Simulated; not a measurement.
An input (PBE (plane waves to 420 eV, PAW, without spin-orbit coupling), earlier PAW set):

Input:
```yaml
crystal:
  lattice:
    - [0, 2.8503407216, 2.9635482653]
    - [2.9635482653, 0, 2.9635482653]
    - [2.9635482653, 2.8503407216, 0]
  atoms:
    - { symbol: S, position: [0.75, 0.75, 0.75] }
    - { symbol: Cd, position: [0, 0, 0] }
basis: { ecutwfc: 420, ecutrho_ratio: 4, xc_grid: 2, fft_grid_basis: typed }
kpoints: { mp_grid: { grid: [10, 10, 10] } }
hamiltonian:
  xc: pbe
  dispersion: none
  pseudopotentials: { paw: { folder: ./paw }, kind: paw }
scf: { occupations: { method: fermi_dirac, width: 0.05 }, convergence: { dr2_threshold: 0.0000000002 } }
relax: { f_tol: 0.005, max_steps: 50 }
output: { forces: true, stress: true }
checkpoint: { write: state.ck, write_every: 1000 }
```

Task: Which symmetry and how many k-points will the program report, and about how many plane waves at Γ?

Result: Space group I-4m2 (ITA 119) with 8 operations, k-points 102 of 1000, and 957 plane waves at Γ.

Task: And the final pressure?

Result: 2.23 GPa (compression positive).

The cells carry an imposed strain or load. Whether these cells are dynamically stable was not tested. The cell was made from CdS in the zinc blende structure (space group F-43m, No. 216) by this change: uniaxial strain ε_yy = −3.82 %.
